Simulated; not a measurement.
```yaml
crystal:
  lattice:
    - [3.81235, 0.00000, 0.00000]
    - [0.00000, 3.81235, 0.00000]
    - [0.00000, 0.00000, 7.87402]
  atoms:
    - { symbol: Sr, position: [0.00000, 0.00000, 0.98639] }
    - { symbol: O, position: [0.50000, 0.50000, 0.00278] }
    - { symbol: Ti, position: [0.50000, 0.50000, 0.24543] }
    - { symbol: O, position: [0.50000, 0.00000, 0.26394] }
    - { symbol: O, position: [0.00000, 0.50000, 0.26394] }
    - { symbol: La, position: [0.00000, 0.00000, 0.51871] }
    - { symbol: O, position: [0.50000, 0.50000, 0.50731] }
    - { symbol: Al, position: [0.50000, 0.50000, 0.75384] }
    - { symbol: O, position: [0.50000, 0.00000, 0.74645] }
    - { symbol: O, position: [0.00000, 0.50000, 0.74645] }
```

Computed with PBE (plane waves to 420 eV, PAW). Spin–orbit coupling is left out; the runs are not spin-polarised. Its k-point mesh 10×10×5, Fermi–Dirac width 0.05 eV.

**Question.** This cell holds two materials in layers. Name them, and say how far the bulk of the titanate is strained, in plane and along the normal, when it is held on this in-plane lattice.

**Answer.** A (001) superlattice of 1 unit cells of SrTiO3 and 1 of LaAlO3 (both in the cubic perovskite type), in-plane lattice that of LaAlO3; the cell holds Sr1O6Ti1La1Al1 (LaAlO3 held in this type, which need not be the stable form; untilted, as the cell's symmetry holds it, where a distortion can lie lower).
```
Quantity                                                                                   Value
-------------------------------------------------------------------------  ---------------------
strain of bulk SrTiO3 held on this lattice, in plane and along the normal  -3.15 %, then +2.21 %
```
